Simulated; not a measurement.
This concerns the formation energy of HC (C222₁) from the elements. Reaction: C (graphite) + 1/2 H2 (gas) → HC (C222₁). Negative: the products are lower in energy. The value is per atom of the solid.

HC (C222₁), 56 atoms in the cell; this is a structure built by hand that this text hasn't matched to a measured one, k-point mesh 6×6×3 on the run's own vectors.
```
CELL_PARAMETERS angstrom
      6.35058     0.00000     0.00000
     -3.17529     5.51829     0.00000
      0.00000     0.00000    11.42621
ATOMIC_POSITIONS crystal
  C  0.20095 0.00462 0.47349
  C  0.15770 0.22456 0.45569
  C  0.22862 0.10165 0.68760
  C  0.06909 0.22439 0.66979
  C  0.21229 0.17961 0.90149
  C  0.96732 0.17961 0.88422
  C  0.15529 0.22439 0.11593
  C  0.87302 0.10165 0.09812
  C  0.06686 0.22456 0.33002
  C  0.80367 0.00462 0.31222
  C  0.96104 0.17785 0.54474
  C  0.76963 0.90272 0.52659
  C  0.86691 0.09728 0.75913
  C  0.78319 0.82215 0.74097
  C  0.79905 0.99538 0.97349
  C  0.84230 0.77544 0.95569
  C  0.77138 0.89835 0.18760
  C  0.93091 0.77561 0.16979
  C  0.78771 0.82039 0.40149
  C  0.03268 0.82039 0.38422
  C  0.84471 0.77561 0.61593
  C  0.12698 0.89835 0.59812
  C  0.93314 0.77544 0.83002
  C  0.19633 0.99538 0.81222
  C  0.03896 0.82215 0.04474
  C  0.23037 0.09728 0.02659
  C  0.13309 0.90272 0.25913
  C  0.21681 0.17785 0.24097
  H  0.39214 0.05738 0.45820
  H  0.32381 0.39812 0.47252
  H  0.42239 0.23081 0.67221
  H  0.17488 0.42109 0.68543
  H  0.36957 0.35993 0.88479
  H  0.99036 0.35993 0.90092
  H  0.24621 0.42109 0.10029
  H  0.80842 0.23081 0.11351
  H  0.07431 0.39812 0.31320
  H  0.66524 0.05738 0.32751
  H  0.88052 0.29371 0.52946
  H  0.58326 0.86585 0.54212
  H  0.71741 0.13415 0.74360
  H  0.58681 0.70629 0.75625
  H  0.60786 0.94262 0.95820
  H  0.67619 0.60188 0.97252
  H  0.57761 0.76919 0.17221
  H  0.82512 0.57891 0.18543
  H  0.63043 0.64007 0.38479
  H  0.00964 0.64007 0.40092
  H  0.75379 0.57891 0.60029
  H  0.19158 0.76919 0.61351
  H  0.92569 0.60188 0.81320
  H  0.33476 0.94262 0.82751
  H  0.11948 0.70629 0.02946
  H  0.41674 0.13415 0.04212
  H  0.28259 0.86585 0.24360
  H  0.41319 0.29371 0.25625
```

C (graphite, P6₃/mmc), 4 atoms in the cell, k-point mesh 18×18×6 on the run's own vectors. Conventional cell: a = b = 2.465 Å, c = 6.742 Å, α = β = 90.00°, γ = 120.00°.

An isolated H2 molecule (singlet) in a box of 11 × 11 × 13 Å.

Plane-wave PAW calculations with the program, its default PAW set, cutoff 420 eV, 500 eV for r2SCAN. The structures are at rest with PBE+D3(BJ); other levels are single points on them. HSE06 runs on coarser k-point meshes, mended by the PBE difference between the two meshes. Some cells are metallic or hold partly filled levels, where a hybrid on a coarse mesh is less sure. Neutral cells; Fermi-Dirac smearing of at most 0.05 eV in the solids, energies taken to zero width. The lattices are those relaxed with PBE+D3(BJ), so at other levels the solids can be strained, which adds to the spread. Larger cells are relaxed from a start prepared with the learned potential CHGNet, on a coarser mesh till forces fall under 0.03 eV/Å, which some starts already meet. A dispersion term (D3(BJ), or D4 for r2SCAN) was computed beside these levels and is taken off wherever the name lacks it. Nuclei at rest; no vibrational terms. No structure search was made; lower ones may exist.

Question: Estimate the value that PBE returns for this input.

Answer: -0.05 eV/atom, for C (graphite) + 1/2 H2 (gas) → HC (C222₁).

Question: List the value at the remaining levels and say how far they part.

Answer: 
```json
[
 {"Method": "r2SCAN", "value (eV/atom)": "-0.05", "less PBE": "0.00"},
 {"Method": "r2SCAN+D4", "value (eV/atom)": "-0.05", "less PBE": "0.00"},
 {"Method": "HSE06", "value (eV/atom)": "-0.09", "less PBE": "-0.04"}
]
```

The levels span 0.04 eV/atom, from HSE06 (-0.09) to PBE (-0.05).
